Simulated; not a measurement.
Relaxed 32-atom cells of (Ga,In)P in the zinc blende type, of low symmetry and near-random order, with the end members in the same type and cell. Left out are ordered and sheared cells and those that changed their type; one cell stands for each fraction.

These are PBE (plane waves to 420 eV, PAW) values and carry that method's errors. Scalar-relativistic, without spin–orbit coupling; PBE gaps are too small against experiment.

```
cell        fraction of In  volume (Å³/atom)
----------  --------------  ----------------
GaP                      0             20.88
Ga3InP4             0.2500             22.15
Ga5In3P8            0.3750             22.84
GaInP2              0.5000             23.53
Ga3In5P8            0.6250          withheld
Ga5In11P16          0.6875             24.59
GaIn3P4             0.7500             24.95
InP                      1             26.46
```

Task: Fit y = y0 + (y1 − y0) x − b x (1 − x), with y0 and y1 the end rows to the rows shown by least squares, with x the second column and y the third, and predict the withheld row.

Result: The fit gives b = 0.59, with a root-mean-square miss of 0.007 on the rows shown. At x = 0.6250 it predicts 24.23; the run gives 24.23, a miss of 0.00.
